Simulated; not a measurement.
Structures of equal composition on the (111) surface of fcc Cu: a layer of Cr in place of the second plane; a layer of Cr in place of the third plane. The slabs share one bottom face, and each structure is named by its start. These are constructed structures in small cells; real faces may alloy, dewet or reconstruct in larger ones, and not all known structures of the face are among them. Slabs of about 10 Å, Fermi-Dirac smearing of 0.1 eV. Bottom of the slabs: a bare face, its two planes held. Relaxed from the named starts with such symmetry as they have, on meshes of like density; energies extrapolated to zero smearing; spin only where a row says so; no spin-orbit coupling, no U. Both runs started ferromagnetic, with 3 μB on Cr, and ended non-magnetic. Antiferromagnetic order within the Cr layer doesn't fit the 1x1 cell and was not tried; it could lower the energies and change their order.

Level of theory: PBE (plane waves to 420 eV, PAW).

Problem. Rank these by energy per 1x1 cell (lowest first), as PBE gives it for the non-magnetic state.

Solution. a layer of Cr in place of the third plane (0.000 eV [spin start, ended non-magnetic]), a layer of Cr in place of the second plane (0.124 eV [spin start, ended non-magnetic])
